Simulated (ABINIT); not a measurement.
# Several settings converged on a (001) slab of MoSe2 (cut from a parent of space group no. 187; 3 atoms in the cell)

```
MoSe2
1.0
    3.33032     0.00000     0.00000
   -1.66516     2.88414     0.00000
    0.00000     0.00000    17.31739
Mo Se
1 2
Cartesian
  0.00000   0.00000   8.65870
  0.00000   1.92276  10.31739
  0.00000   1.92276   7.00000
```

Base method: PBEsol, PAW (JTH v2.0 PBE PAW, files made for PBE) (plane waves; ABINIT 10.0.3).

Base settings: pseudos = [Mo.GGA_PBE-JTH.xml, Se.GGA_PBE-JTH.xml]; ecut = 20 Ha; pawecutdg = 40 Ha; ixc = -116133; occopt = 3; tsmear = 0.02 eV; ngkpt = 4 4 1; nshiftk = 1; shiftk = 0 0 0; potentials = JTH v2.0 PBE PAW.

The count of work is k-points × plane waves × bands × iterations; it is no time. 

**The vacuum**

All steps have a single k-point across the vacuum. At small vacuums, the differences therefore mix the interaction between periodic images with band dispersion that this mesh doesn't sample.

The mesh stays at the base's, so the ladder's end is converged at best in this setting alone.

Only quantities that move along the ladder and can be compared are tabulated.

These are the values that this program gave, and no reference: the one-centre exchange-correlation terms come from a truncated expansion.

```tsv
vacuum between outermost atoms (Å)	free energy less the last step's (meV/atom)	largest difference of a force vector from the last step's (eV/Å)	count of work / last
3.0	292.06	0.813	0.11
4.0	64.78	0.035	0.13
5.0	17.56	0.008	0.15
6.0	4.58	0.003	0.17
7.0	1.22	0.000	0.21
8.0	0.44	0.000	0.23
10.0	0.10	0.001	0.29
12.0	0.03	0.001	0.35
14.0	0.01	0.000	0.42
17.0	0.12	0.001	0.55
20.0	-0.01	0.000	0.67
25.0	0.00	0.001	0.85
30.0	0.00	0.000	1.0
```

Smallest vacuum between outermost atoms (Å) that holds the free energy within 2 meV/atom of the last step, with all finer ones: 7.0, at 0.21 of the last step's count of work; the step before is off by 4.6 meV/atom.

Smallest vacuum between outermost atoms (Å) that holds the forces within 0.01 eV/Å of the last step, with all finer ones: 5.0, at 0.15 of the last step's count of work; the step before is off by 0.035 eV/Å.

**The k-point mesh**

Only quantities that move along the ladder and can be compared are tabulated.

These are the values that this program gave, and no reference: the one-centre exchange-correlation terms come from a truncated expansion.

| ngkpt | free energy less the last step's (meV/atom) | largest difference of a force vector from the last step's (eV/Å) | count of work / last |
|---|---|---|---|
| 2 2 1 | 278.97 | 0.334 | 0.022 |
| 3 3 1 | -21.13 | 0.170 | 0.065 |
| 4 4 1 | -18.41 | 0.018 | 0.083 |
| 5 5 1 | 0.55 | 0.002 | 0.10 |
| 6 6 1 | 0.45 | 0.004 | 0.15 |
| 7 7 1 | 0.04 | 0.000 | 0.17 |
| 8 8 1 | 0.09 | 0.000 | 0.21 |
| 10 10 1 | -0.01 | 0.000 | 0.29 |
| 11 11 1 | 0.00 | 0.000 | 0.33 |
| 13 13 1 | 0.00 | 0.000 | 0.44 |
| 16 16 1 | 0.00 | 0.000 | 0.63 |
| 18 18 1 | 0.00 | 0.000 | 0.77 |
| 21 21 1 | 0.00 | 0.000 | 1.0 |

Coarsest ngkpt that holds the forces within 0.005 eV/Å of the last step, with all finer ones: 5 5 1, at 0.10 of the last step's count of work; the step before is off by 0.018 eV/Å.

Coarsest ngkpt that holds the free energy within 2 meV/atom of the last step, with all finer ones: 5 5 1, at 0.10 of the last step's count of work; the step before is off by 18 meV/atom.

**The plane-wave cutoff**

Moved along: pawecutdg.

The mesh stays at the base's, so the ladder's end is converged at best in this setting alone.

Only quantities that move along the ladder and can be compared are tabulated.

These are the values that this program gave, and no reference: the one-centre exchange-correlation terms come from a truncated expansion.

| ecut | free energy less the last step's (meV/atom) | largest difference of a force vector from the last step's (eV/Å) | count of work / last |
|---|---|---|---|
| 10 Ha | 31.77 | 0.013 | 0.13 |
| 12 Ha | 4.00 | 0.003 | 0.17 |
| 14 Ha | 4.44 | 0.001 | 0.21 |
| 17 Ha | 2.32 | 0.004 | 0.28 |
| 20 Ha | 3.43 | 0.001 | 0.35 |
| 24 Ha | 2.36 | 0.001 | 0.49 |
| 30 Ha | 0.81 | 0.002 | 0.65 |
| 40 Ha | 0.00 | 0.000 | 1.0 |

Coarsest ecut that holds the free energy within 2 meV/atom of the last step, with all finer ones: 30 Ha; the step before is off by 2.4 meV/atom.

Coarsest ecut that holds the forces within 0.01 eV/Å of the last step, with all finer ones: 12 Ha, at 0.17 of the last step's count of work; the step before is off by 0.013 eV/Å.

Two neighbours can agree and both be off: 12 Ha and 14 Ha differ by 0.44 meV/atom in the free energy, yet lie 4.0 and 4.4 meV/atom from the last step.

On the base run: the starting cell comes from a database of computed structures (which also holds hypothetical and non-ambient phases and stackings), without a prior relaxation at this level. The slab is cut from that crystal, and its faces are unrelaxed. Its lattice was rescaled by up to half a per cent. Spin polarisation is off. The potentials were made for another functional than the one used.

Left out of this page: 1 run of the series with a known weakness of the program.
